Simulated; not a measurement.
# Tl: energy against strain

Tl (hcp, P6_3/mmc, 28.627 Å³/atom at rest, c along z) under an equal strain ε in the (0001) plane with the normal axis free, as in a coherent film. PBEsol in a plane-wave DFT program (PAW, default set), scalar-relativistic without spin-orbit coupling, which is sizeable in Tl, 420 eV, 19×19×11 Γ-centred mesh, Fermi-Dirac smearing 0.10 eV; ions are relaxed within the symmetry of each cell.

Here s stands for strain and y for E less E0.

| strain (%) | E less E0 (meV/atom) |
|---|---|
| -1.50 | 1.77 |
| -1.00 | 0.84 |
| -0.50 | 0.26 |
| 0.00 | 0.00 |
| 0.50 | 0.13 |
| 1.00 | 0.70 |
| 1.50 | 1.75 |
| 3.00 | ? |

Problem. Fit y against s with a parabola, and predict the withheld value at s = 3.00.

Solution. Least squares gives y = -0.004 - 0.0336·s + 0.7824·s². Residuals (row less fit): -0.037, 0.028, 0.052, 0.004, -0.045, -0.045, 0.044; standard error 0.052 (degrees of freedom: 4). Twice the quadratic coefficient over the volume, 2 × 0.7824 meV × 10⁴ × 0.1602 / 28.627 Å³, is twice the biaxial elastic modulus of this plane = 88 ± 3 GPa. At the withheld row, y = -0.004 - 0.0336 × 3.0 + 0.7824 × 3.0² = 6.937 meV/atom. The calculation gives 7.41 meV/atom, 0.473 meV/atom above the prediction (6.4 % of the range of y in the table). The row lies outside the fitted rows, so this is an extrapolation. From the scatter of the fitted rows alone, a prediction at this place has a standard error of 0.198 meV/atom, so the miss is 2.4 times that.

One order more, fitted to all 13 runs of the series, follows each within 0.09, so most of the miss comes from the parabola's missing higher terms, not from scatter. In a metal these values are sensitive to mesh and smearing; energies are taken to zero smearing, stresses follow the free energy. Rows are the converged runs of the series near zero and its far end; series whose fitted rows scatter by over a few per cent of the range, as at a crossing or softening among them, aren't shown in this form. Most that stay on the fit to the last digits aren't either.
